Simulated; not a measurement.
A structure of (SiC)4/(GaN)4 wurtzite (10-10) superlattice on AlN (SiC held in this type, which need not be the stable form) off equilibrium:

```yaml
crystal:
  lattice:
    - [3.13023, 0.00000, 0.00000]
    - [0.00000, 5.01815, 0.00000]
    - [0.00000, 0.00000, 22.12176]
  atoms:
    - { symbol: Si, position: [0.00000, 0.00000, 0.00000] }
    - { symbol: C, position: [0.00000, 0.37600, 0.00000] }
    - { symbol: Si, position: [0.50000, 0.50000, 0.04028] }
    - { symbol: C, position: [0.50000, 0.87600, 0.04028] }
    - { symbol: Si, position: [0.50000, 0.00000, 0.12085] }
    - { symbol: C, position: [0.50000, 0.37600, 0.12085] }
    - { symbol: Si, position: [0.00000, 0.50000, 0.16113] }
    - { symbol: C, position: [0.00000, 0.87600, 0.16113] }
    - { symbol: Si, position: [0.00000, 0.00000, 0.24169] }
    - { symbol: C, position: [0.00000, 0.37600, 0.24169] }
    - { symbol: Si, position: [0.50000, 0.50000, 0.28198] }
    - { symbol: C, position: [0.50000, 0.87600, 0.28198] }
    - { symbol: Si, position: [0.50000, 0.00000, 0.36254] }
    - { symbol: C, position: [0.50000, 0.37600, 0.36254] }
    - { symbol: Si, position: [0.00000, 0.50000, 0.40282] }
    - { symbol: C, position: [0.00000, 0.87600, 0.40282] }
    - { symbol: Ga, position: [0.00000, 0.00000, 0.48616] }
    - { symbol: N, position: [0.00000, 0.37600, 0.48616] }
    - { symbol: Ga, position: [0.50000, 0.50000, 0.52921] }
    - { symbol: N, position: [0.50000, 0.87600, 0.52921] }
    - { symbol: Ga, position: [0.50000, 0.00000, 0.61531] }
    - { symbol: N, position: [0.50000, 0.37600, 0.61531] }
    - { symbol: Ga, position: [0.00000, 0.50000, 0.65836] }
    - { symbol: N, position: [0.00000, 0.87600, 0.65836] }
    - { symbol: Ga, position: [0.00000, 0.00000, 0.74446] }
    - { symbol: N, position: [0.00000, 0.37600, 0.74446] }
    - { symbol: Ga, position: [0.50000, 0.50000, 0.78751] }
    - { symbol: N, position: [0.50000, 0.87600, 0.78751] }
    - { symbol: Ga, position: [0.50000, 0.00000, 0.87362] }
    - { symbol: N, position: [0.50000, 0.37600, 0.87362] }
    - { symbol: Ga, position: [0.00000, 0.50000, 0.91667] }
    - { symbol: N, position: [0.00000, 0.87600, 0.91667] }
```

Level of theory: PBE (plane waves to 420 eV, PAW). No spin–orbit coupling. Its k-point mesh 8×5×1, Fermi–Dirac width 0.01 eV.

### Question
What forces act on the atoms (eV/Å, in the order given), and what is the pressure?

### Answer
| atom | Fx | Fy | Fz |
|---|---|---|---|
| Si1 | 0.000 | 0.158 | -0.879 |
| C2 | 0.000 | -0.550 | 1.179 |
| Si3 | 0.000 | -0.614 | -0.472 |
| C4 | 0.000 | -0.079 | -0.803 |
| Si5 | 0.000 | 0.057 | 0.212 |
| C6 | 0.000 | 0.176 | 0.320 |
| Si7 | 0.000 | -0.201 | -0.155 |
| C8 | 0.000 | 0.125 | -0.281 |
| Si9 | 0.000 | -0.201 | 0.155 |
| C10 | 0.000 | 0.125 | 0.281 |
| Si11 | 0.000 | 0.057 | -0.212 |
| C12 | 0.000 | 0.176 | -0.320 |
| Si13 | 0.000 | -0.614 | 0.472 |
| C14 | 0.000 | -0.079 | 0.803 |
| Si15 | 0.000 | 0.158 | 0.879 |
| C16 | 0.000 | -0.550 | -1.179 |
| Ga17 | 0.000 | -0.862 | 0.230 |
| N18 | 0.000 | 1.349 | -1.794 |
| Ga19 | 0.000 | -0.197 | 0.645 |
| N20 | 0.000 | 0.729 | 1.063 |
| Ga21 | 0.000 | -0.742 | -0.479 |
| N22 | 0.000 | 0.596 | -0.629 |
| Ga23 | 0.000 | -0.553 | 0.429 |
| N24 | 0.000 | 0.607 | 0.566 |
| Ga25 | 0.000 | -0.553 | -0.429 |
| N26 | 0.000 | 0.607 | -0.566 |
| Ga27 | 0.000 | -0.742 | 0.479 |
| N28 | 0.000 | 0.596 | 0.629 |
| Ga29 | 0.000 | -0.197 | -0.645 |
| N30 | 0.000 | 0.729 | -1.063 |
| Ga31 | 0.000 | -0.862 | -0.230 |
| N32 | 0.000 | 1.349 | 1.794 |

Pressure: 4.91 GPa.
